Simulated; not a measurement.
The starting structures come from a database of crystals and need not be the phases stable at ambient conditions.

Given:

```xyz
12
Lattice="4.8984 0.0000 0.0000 -2.4492 4.2421 0.0000 2.4492 1.4140 4.1747" Properties=species:S:1:pos:R:3 pbc="T T T"
B      2.4492     2.4199     2.8147
B      2.4492     3.2362     1.3600
B      4.0273     5.1532     2.8147
B      0.8711     0.5029     1.3600
B      0.8711     5.1532     2.8147
B      4.0273     0.5029     1.3600
B      0.0000     1.6655     0.3038
B      4.8984     3.9907     3.8710
B      1.0068     3.4094     0.3038
B      3.8916     2.2468     3.8710
B     -1.0068     3.4094     0.3038
B      5.9052     2.2468     3.8710
```

Space group of this cell: R-3m. The cell is taken as given.

The current runs along the normal of the first two printed vectors, the (001) plane. All runs by the program, plane waves and PAW, without spin-orbit coupling; the base is r2SCAN. Gaps are read on the k-mesh, 10×10×10 for the three compressed cells and 8×8×8 for the others, so small gap differences between these two groups may come from the mesh.

| run | mean pressure (GPa) | gap (eV) | mid-gap κ (1/Å) |
|---|---|---|---|
| base | -0.2 | 1.63 | 0.240 |
| all lengths scaled by 0.98 | 16.0 | 1.61 | (withheld) |
| all lengths scaled by 1.02 | -13.2 | 1.58 | 0.240 |
| lengths across the current scaled by 0.98, ions clamped | 10.3 | 1.41 | 0.228 |
| lengths across the current scaled by 1.02, ions clamped | -9.1 | 1.75 | 0.250 |
| lengths along the current scaled by 0.97, ions clamped | 7.8 | (withheld) | (withheld) |
| lengths along the current scaled by 1.03, ions clamped | -6.9 | (withheld) | (withheld) |

Q: Some entries are withheld; supply them.

A: 
- all lengths scaled by 0.98, mid-gap κ (1/Å): 0.242
- lengths along the current scaled by 0.97, ions clamped, gap (eV): 1.90
- lengths along the current scaled by 0.97, ions clamped, mid-gap κ (1/Å): 0.255
- lengths along the current scaled by 1.03, ions clamped, gap (eV): 1.33
- lengths along the current scaled by 1.03, ions clamped, mid-gap κ (1/Å): 0.221
